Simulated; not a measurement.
The parent structure is GaCuSe₂ in the chalcopyrite structure (space group I-42d, No. 122).

```yaml
crystal:
  lattice:
    - [-2.75419, 2.75419, 5.48075]
    - [2.75419, -2.75419, 5.48075]
    - [2.75419, 2.75419, -5.48075]
  atoms:
    - { symbol: Ga, position: [0.50000, 0.50000, 0.00000] }
    - { symbol: Ga, position: [0.25000, 0.75000, 0.50000] }
    - { symbol: Cu, position: [0.00000, 0.00000, 0.00000] }
    - { symbol: Cu, position: [0.75000, 0.25000, 0.50000] }
    - { symbol: Se, position: [0.87500, 0.88412, 0.50912] }
    - { symbol: Se, position: [0.11588, 0.62500, 0.99088] }
    - { symbol: Se, position: [0.37500, 0.36588, 0.49088] }
    - { symbol: Se, position: [0.63412, 0.12500, 0.00912] }
```

Cartesian axes are those of the cell as printed.

The values are results of LDA (PAW, without spin-orbit coupling), not measurements.

Modification: uniaxial strain ε_zz = +0.75 %, all other strain components held at zero; the atoms keep their fractional coordinates, which leaves forces of at most 0.004 eV/Å.

Problem. Predict the stress tensor and what it implies for the stiffness.

Solution. Stress of the strained cell less that of the base (GPa, compression positive):
```
  -0.46    0.00    0.00
   0.00   -0.46    0.00
   0.00    0.00   -0.78
```

Then −Δσ_ii/ε with ε = 0.0075 gives clamped-ion elastic constants: C33 ≈ 104 GPa, C13 ≈ 62 GPa and C23 ≈ 62 GPa.

No phonon test of stability was made. The final runs are not spin-polarised.
